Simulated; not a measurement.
The reference is Tm in the hcp (Mg type) structure (space group P6_3/mmc, No. 194; a = 3.673 Å, c = 6.002 Å; ferromagnetic; relaxed with 0.1 eV smearing). Axes: x lies along a and z along c of the hexagonal cell.

Calculations: PBE, PAW, 420 eV (no SOC).

Before the change:

* **Shortest interatomic distance**: 3.673 Å

One thing is altered: tensile biaxial strain of 1.32 % in the plane normal to [001], as in epitaxy on a mismatched substrate; the out-of-plane cell vector and the atoms relax.

Problem. Estimate the effect on the in-plane stress and shortest interatomic distance.

Solution. The mean in-plane stress (compression positive) comes out as -0.6 GPa; the shortest interatomic distance grows by 0.0126 Å (3.673 Å → 3.685 Å).

The magnetic state is the one reached from the starting moments; the real material's order can differ, and small cells can't hold many antiferromagnetic ones. Open 4f shells without U are poorly described: the moment of about 1.2 μB per atom and the oversized cell point to a nearly divalent (4f¹³) state, whereas real Tm metal is trivalent (4f¹²). The lattice constants and the stress response are those of this PBE state, not of real Tm. No phonon test of stability was made.
